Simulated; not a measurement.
**CdTe: response to strain**

The parent structure is CdTe in the zinc blende structure (space group F-43m, No. 216).

```
CdTe
1.0
    0.00000     3.27903     3.27903
    3.27903     0.00000     3.27903
    3.27903     3.27903     0.00000
Te Cd
1 1
Direct
  0.75000   0.75000   0.75000
  0.00000   0.00000   0.00000
```

Cartesian axes are those of the cell as printed.

Strains are applied to the cell and any free atomic positions relax; under biaxial strain the out-of-plane vector relaxes too; under stress the whole cell relaxes.

The values are results of r2SCAN (plane waves to 500 eV, PAW, no spin-orbit coupling), earlier PAW set, not measurements.

Notes on the quantities. electron mass: principal values, or their mean as a single figure where they lie close together (under 1 GPa compression along z the mass is 0.091 mₑ across the axis and 0.088 mₑ along it).

```csv
change,electron mass,volume per atom
base,0.089 mₑ (at Γ),35.26 Å³
"biaxial strain −4.94 %, plane normal [001], relaxed out of plane","0.089, 0.089, 0.095 mₑ (at Γ)",33.89 Å³
isotropic strain −1.50 %,0.096 mₑ (at Γ),33.69 Å³
isotropic strain −0.84 %,0.093 mₑ (at Γ),34.38 Å³
isotropic strain +1.87 %,0.081 mₑ (at Γ),37.27 Å³
uniaxial strain ε_xx = −0.70 %,0.090 mₑ (at Γ),35.01 Å³
tensor shear ε_yz = +2.28 %,"0.085, 0.090, 0.094 mₑ (at Γ)",35.24 Å³
"uniaxial stress, 1 GPa compression along z",0.090 mₑ (at Γ),34.91 Å³
"uniaxial stress, 1 GPa tension along z",0.087 mₑ (at Γ),35.53 Å³
"uniaxial stress, 3 GPa compression along z","0.26, 0.26, 1.1 mₑ (off the special points)",31.92 Å³
```

Spin-orbit coupling, missing from the scalar runs, can matter with Te. The levels and masses belong to the bands next to the band gap. Masses are band curvatures over ±0.01 Å⁻¹ around the edge. Stability under load was not tested beyond the relaxation. Under uniaxial stress, 3 GPa compression along z the cell changed shape so far that it is another structure. Labels are those of the standard path for the cell's own space group.

The program is a quantum-chemistry and plane-wave code.
